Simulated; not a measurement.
**Worked sum: surface energy of the CaF2(111) slab, the mean of its two faces**

Consider the surface energy of the CaF2(111) slab, the mean of its two faces. Reaction: 3 CaF2 (fluorite) → cell A.

A: a slab of CaF2 (fluorite, Fm-3m) cut along (111), 9 atoms, hexagonal cell of 3.90 Å (13.2 Å²), symmetry P-3m1, 8.0 Å thick under 16 Å of vacuum, in-plane vectors held at the crystal's; planes from bottom to top: (F | Ca | F) × 3; all atoms within 0.5 Å of the crystal's sites, so no reconstruction; spin state with PBE: run without spin.

Method: PAW, neutral cells at 0 K with nuclei at rest, on structures from PBE. The program runs with its default PAW set. Other levels take these structures. The lattices are those relaxed with PBE, so at other levels the solids can be strained, which adds to the spread. A dispersion term (D3(BJ), or D4 for r2SCAN) was computed beside these levels and is taken off wherever the name lacks it.

Total energies of the cells in eV, at zero smearing width. They compare only within one column; the weights balance every element.

```json
[
 {"cell": "A: CaF2(111) slab", "atoms": "9", "weight": "+1", "PBE": "-10318.82220", "r2SCAN+D4": "-10343.71251"},
 {"cell": "CaF2 (fluorite)", "atoms": "3", "weight": "−3", "PBE": "-3439.81085", "r2SCAN+D4": "-3448.22112"}
]
```

PBE: (-10318.82220) − 3 × (-3439.81085) = 0.6103 eV; dividing by 2 × 13.151 Å² and converting at 16.022 J/m² per eV/Å² gives 0.37 J/m².

r2SCAN+D4: (-10343.71251) − 3 × (-3448.22112) = 0.9508 eV; dividing by 2 × 13.151 Å² and converting at 16.022 J/m² per eV/Å² gives 0.58 J/m².
